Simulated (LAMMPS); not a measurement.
Symmetric tilt boundaries about [001] in Al (fcc) at 0 K, each the lowest of many starting structures.

Computed with classical force field (static), pair style eam/alloy, file AlCu.eam.alloy, run in LAMMPS.

| rotation (°) | energy | Σ | excess volume | plane |
|---|---|---|---|---|
| 59.5 | 0.430 J/m² | 65 | 0.32 Å | (740) |
| 60.5 | 0.424 J/m² | 193 | 0.31 Å | (12 7 0) |
| 61.9 | 0.410 J/m² | 17 | 0.30 Å | (530) |
| 63.2 | 0.408 J/m² | 233 | 0.30 Å | (13 8 0) |
| 64 | 0.405 J/m² | 89 | 0.29 Å | (850) |
| 64.9 | 0.400 J/m² | 85 | 0.29 Å | (11 7 0) |
| 67.4 | 0.379 J/m² | 13 | 0.27 Å | (320) |
| 70 | 0.364 J/m² | 149 | 0.25 Å | (10 7 0) |
| 71.1 | 0.351 J/m² | 37 | 0.26 Å | (750) |
| 73.7 | 0.327 J/m² | 25 | 0.22 Å | (430) |
| 75.8 | 0.307 J/m² | 65 | 0.20 Å | (970) |
| 77.3 | 0.278 J/m² | 41 | 0.20 Å | (540) |
| 79.6 | 0.251 J/m² | 61 | 0.16 Å | (650) |
| 81.2 | 0.231 J/m² | 85 | 0.14 Å | (760) |
| 83.3 | 0.193 J/m² | 145 | 0.12 Å | (980) |

Caution (rows 71.1; 77.3; 79.6): the lowest energy was reached by under three starts, so a lower structure may have been missed.
